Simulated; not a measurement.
Surface: beta-cristobalite SiO2(111) with single silanols, 2x2 cell, lowest Si atoms H-capped and held; cell 10.3 x 10.3 Å at 60°; in-plane lattice constant set by hand; about 7 Å thick over its heavy atoms, 24 atoms held. Method: PBE-D3(BJ) (plane waves to 420 eV, PAW). Sampling: 1x1x1 k points. The slab states were run without spin polarisation. Results hold for this slab, coverage and mesh. No zero-point or entropy terms are included. Relaxed states are local minima reached from one prepared geometry each.

One GeH4 a cell is brought to beta-cristobalite SiO2(111) with single silanols. Relaxed result near the molecule:

```
atom    x (Å)   y (Å)   z (Å)
------  -----  ------  ------
O(50)   7.715   4.227   9.229
H(51)   6.988   3.769   9.684
O(52)   2.510   4.139   9.208
H(53)   2.410   4.852   9.854
O(54)   4.968  -0.297   9.202
H(55)   4.134  -0.720   9.453
Ge(a0)  4.593   2.435  11.056
H(a1)   5.340   2.780   9.757
H(a2)   3.313   1.667  10.728
H(a3)   4.253   3.745  11.788
H(a4)   5.516   1.591  11.949
```

Problem. What is the adsorption energy against the free GeH4 and the slab before, and how much of it is dispersion?

Solution. -0.27 eV (negative: bound); the D3 term gives -0.22 eV of it. Its closest contact to the surface is H(a1) to H(51) at 1.92 Å.

The cristobalite slab is an idealised model of a hydroxylated silica surface, not a relaxed bulk phase.
